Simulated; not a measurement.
A structure of CaF2-ML on MoTe2 (MoTe2 trigonal-prismatic (1H); with Te of the lower layer towards F of the upper; CaF2-ML a predicted or substrate-bound sheet, here free; layers strained to one cell) off equilibrium:

```
CELL_PARAMETERS angstrom
      3.50361     0.00000     0.00000
     -1.75181     3.03422     0.00000
      0.00000     0.00000    26.62000
ATOMIC_POSITIONS crystal
  Te 0.66667 0.33333 0.33809
  Mo 0.33333 0.66667 0.40609
  Te 0.66667 0.33333 0.47408
  F  0.66667 0.33333 0.59053
  Ca 0.00000 0.00000 0.62622
  F  0.33333 0.66667 0.66191
```

The numbers are results of PBE (plane waves to 420 eV, PAW), not measurements. Scalar-relativistic, without spin–orbit coupling; the runs are not spin-polarised. Its k-point mesh 9×9×1, Fermi–Dirac width 0.01 eV. A dipole correction is on.

Q: What forces act on the atoms (eV/Å, in the order given)?

A: 
| atom | Fx | Fy | Fz |
|---|---|---|---|
| Te1 | 0.000 | 0.000 | -0.236 |
| Mo2 | 0.000 | 0.000 | -0.076 |
| Te3 | 0.000 | 0.000 | -0.089 |
| F4 | 0.000 | 0.000 | -0.042 |
| Ca5 | 0.000 | 0.000 | 0.050 |
| F6 | 0.000 | 0.000 | 0.394 |
